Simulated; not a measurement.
A structure of Au-slab on CeO2(111)-slab (a run towards one local minimum of the spacing) (the planes next to the gap being O below and Au above; layers strained to one cell) off equilibrium:

```xyz
64
Lattice="7.4878 0.0000 0.0000 -3.7439 6.4846 0.0000 0.0000 0.0000 35.2410" Properties=species:S:1:pos:R:3 pbc="T T T"
O      0.0000     0.0000     9.0000
O     -1.8720     3.2423     9.0000
O      3.7439     0.0000     9.0000
O      1.8720     3.2423     9.0000
Ce     0.0000     2.1616     9.7866
Ce    -1.8720     5.4039     9.7866
Ce     3.7439     2.1616     9.7866
Ce     1.8720     5.4039     9.7866
O      1.8720     1.0808    10.5733
O      0.0000     4.3231    10.5733
O      5.6159     1.0808    10.5733
O      3.7439     4.3231    10.5733
O      0.0000     2.1616    12.1466
O     -1.8720     5.4039    12.1466
O      3.7439     2.1616    12.1466
O      1.8720     5.4039    12.1466
Ce     1.8720     1.0808    12.9332
Ce     0.0000     4.3231    12.9332
Ce     5.6159     1.0808    12.9332
Ce     3.7439     4.3231    12.9332
O      0.0000     0.0000    13.7198
O     -1.8720     3.2423    13.7198
O      3.7439     0.0000    13.7198
O      1.8720     3.2423    13.7198
O      1.8720     1.0808    15.2931
O      0.0000     4.3231    15.2931
O      5.6159     1.0808    15.2931
O      3.7439     4.3231    15.2931
Ce     0.0000     0.0000    16.0798
Ce    -1.8720     3.2423    16.0798
Ce     3.7439     0.0000    16.0798
Ce     1.8720     3.2423    16.0798
O      0.0000     2.1616    16.8664
O     -1.8720     5.4039    16.8664
O      3.7439     2.1616    16.8664
O      1.8720     5.4039    16.8664
Au     0.0000     0.0000    19.1398
Au    -0.5348     2.7791    19.1398
Au    -1.0697     5.5583    19.1398
Au     2.1394     1.8528    19.1398
Au     1.6045     4.6319    19.1398
Au     4.8136     0.9264    19.1398
Au     4.2788     3.7055    19.1398
Au     3.2091     4.9407    21.5069
Au     6.4181     1.2352    21.5069
Au    -1.6045     4.0143    21.5069
Au     1.6045     0.3088    21.5069
Au     1.0697     3.0879    21.5069
Au     0.5348     5.8671    21.5069
Au     3.7439     2.1616    21.5069
Au     2.1394     6.1759    23.8741
Au     5.3484     2.4703    23.8741
Au    -2.6742     5.2495    23.8741
Au     0.5348     1.5440    23.8741
Au     0.0000     4.3231    23.8741
Au     3.2091     0.6176    23.8741
Au     2.6742     3.3967    23.8741
Au     0.0000     0.0000    26.2412
Au    -0.5348     2.7791    26.2412
Au    -1.0697     5.5583    26.2412
Au     2.1394     1.8528    26.2412
Au     1.6045     4.6319    26.2412
Au     4.8136     0.9264    26.2412
Au     4.2788     3.7055    26.2412
```

These are PBE+D3(BJ) (plane waves to 420 eV, PAW) values and carry that method's errors. No spin–orbit coupling; the runs are not spin-polarised; cerium has no Hubbard term. Its k-point mesh 5×5×1, Fermi–Dirac width 0.05 eV. A dipole correction is on.

**Question.** What forces act on the atoms (eV/Å, in the order given)?

**Answer.** 
```json
[
 {"atom": "O1", "Fx": "0.000", "Fy": "0.000", "Fz": "-0.333"},
 {"atom": "O2", "Fx": "0.000", "Fy": "0.000", "Fz": "-0.333"},
 {"atom": "O3", "Fx": "0.000", "Fy": "0.000", "Fz": "-0.333"},
 {"atom": "O4", "Fx": "0.000", "Fy": "0.000", "Fz": "-0.333"},
 {"atom": "Ce5", "Fx": "0.000", "Fy": "0.000", "Fz": "-0.251"},
 {"atom": "Ce6", "Fx": "0.000", "Fy": "0.000", "Fz": "-0.251"},
 {"atom": "Ce7", "Fx": "0.000", "Fy": "0.000", "Fz": "-0.250"},
 {"atom": "Ce8", "Fx": "0.000", "Fy": "0.000", "Fz": "-0.251"},
 {"atom": "O9", "Fx": "0.000", "Fy": "0.000", "Fz": "0.238"},
 {"atom": "O10", "Fx": "0.000", "Fy": "0.000", "Fz": "0.238"},
 {"atom": "O11", "Fx": "0.000", "Fy": "0.000", "Fz": "0.238"},
 {"atom": "O12", "Fx": "0.000", "Fy": "0.000", "Fz": "0.238"},
 {"atom": "O13", "Fx": "0.000", "Fy": "0.000", "Fz": "-0.247"},
 {"atom": "O14", "Fx": "0.000", "Fy": "0.000", "Fz": "-0.247"},
 {"atom": "O15", "Fx": "0.000", "Fy": "0.000", "Fz": "-0.248"},
 {"atom": "O16", "Fx": "0.000", "Fy": "0.000", "Fz": "-0.247"},
 {"atom": "Ce17", "Fx": "0.002", "Fy": "0.002", "Fz": "-0.054"},
 {"atom": "Ce18", "Fx": "0.000", "Fy": "0.000", "Fz": "-0.057"},
 {"atom": "Ce19", "Fx": "-0.003", "Fy": "0.001", "Fz": "-0.054"},
 {"atom": "Ce20", "Fx": "0.001", "Fy": "-0.003", "Fz": "-0.054"},
 {"atom": "O21", "Fx": "0.000", "Fy": "0.000", "Fz": "0.310"},
 {"atom": "O22", "Fx": "0.000", "Fy": "0.002", "Fz": "0.319"},
 {"atom": "O23", "Fx": "0.002", "Fy": "-0.001", "Fz": "0.319"},
 {"atom": "O24", "Fx": "-0.002", "Fy": "-0.001", "Fz": "0.319"},
 {"atom": "O25", "Fx": "-0.009", "Fy": "0.024", "Fz": "-0.038"},
 {"atom": "O26", "Fx": "0.000", "Fy": "0.000", "Fz": "-0.032"},
 {"atom": "O27", "Fx": "-0.016", "Fy": "-0.020", "Fz": "-0.038"},
 {"atom": "O28", "Fx": "0.025", "Fy": "-0.004", "Fz": "-0.038"},
 {"atom": "Ce29", "Fx": "0.000", "Fy": "0.000", "Fz": "-0.288"},
 {"atom": "Ce30", "Fx": "-0.050", "Fy": "-0.025", "Fz": "-0.236"},
 {"atom": "Ce31", "Fx": "0.003", "Fy": "0.056", "Fz": "-0.236"},
 {"atom": "Ce32", "Fx": "0.046", "Fy": "-0.031", "Fz": "-0.236"},
 {"atom": "O33", "Fx": "-0.089", "Fy": "0.186", "Fz": "-0.013"},
 {"atom": "O34", "Fx": "0.206", "Fy": "-0.016", "Fz": "-0.013"},
 {"atom": "O35", "Fx": "0.000", "Fy": "0.000", "Fz": "-0.027"},
 {"atom": "O36", "Fx": "-0.117", "Fy": "-0.170", "Fz": "-0.013"},
 {"atom": "Au37", "Fx": "0.000", "Fy": "0.000", "Fz": "0.322"},
 {"atom": "Au38", "Fx": "-0.019", "Fy": "-0.073", "Fz": "-0.198"},
 {"atom": "Au39", "Fx": "-0.054", "Fy": "0.053", "Fz": "-0.198"},
 {"atom": "Au40", "Fx": "-0.013", "Fy": "-0.090", "Fz": "-0.052"},
 {"atom": "Au41", "Fx": "0.072", "Fy": "0.020", "Fz": "-0.198"},
 {"atom": "Au42", "Fx": "0.084", "Fy": "0.034", "Fz": "-0.052"},
 {"atom": "Au43", "Fx": "-0.071", "Fy": "0.056", "Fz": "-0.052"},
 {"atom": "Au44", "Fx": "-0.006", "Fy": "-0.028", "Fz": "0.188"},
 {"atom": "Au45", "Fx": "-0.021", "Fy": "0.020", "Fz": "0.188"},
 {"atom": "Au46", "Fx": "0.027", "Fy": "-0.069", "Fz": "0.065"},
 {"atom": "Au47", "Fx": "0.028", "Fy": "0.009", "Fz": "0.188"},
 {"atom": "Au48", "Fx": "0.046", "Fy": "0.058", "Fz": "0.065"},
 {"atom": "Au49", "Fx": "-0.073", "Fy": "0.011", "Fz": "0.065"},
 {"atom": "Au50", "Fx": "0.000", "Fy": "0.000", "Fz": "0.260"},
 {"atom": "Au51", "Fx": "-0.031", "Fy": "-0.006", "Fz": "-0.263"},
 {"atom": "Au52", "Fx": "-0.008", "Fy": "0.015", "Fz": "-0.221"},
 {"atom": "Au53", "Fx": "0.020", "Fy": "-0.024", "Fz": "-0.263"},
 {"atom": "Au54", "Fx": "0.010", "Fy": "0.029", "Fz": "-0.263"},
 {"atom": "Au55", "Fx": "0.000", "Fy": "0.000", "Fz": "-0.213"},
 {"atom": "Au56", "Fx": "0.017", "Fy": "-0.001", "Fz": "-0.221"},
 {"atom": "Au57", "Fx": "-0.009", "Fy": "-0.014", "Fz": "-0.221"},
 {"atom": "Au58", "Fx": "0.000", "Fy": "0.000", "Fz": "0.466"},
 {"atom": "Au59", "Fx": "0.010", "Fy": "0.003", "Fz": "0.531"},
 {"atom": "Au60", "Fx": "-0.003", "Fy": "-0.010", "Fz": "0.531"},
 {"atom": "Au61", "Fx": "0.000", "Fy": "-0.005", "Fz": "0.514"},
 {"atom": "Au62", "Fx": "-0.007", "Fy": "0.008", "Fz": "0.531"},
 {"atom": "Au63", "Fx": "0.004", "Fy": "0.002", "Fz": "0.514"},
 {"atom": "Au64", "Fx": "-0.004", "Fy": "0.003", "Fz": "0.514"}
]
```
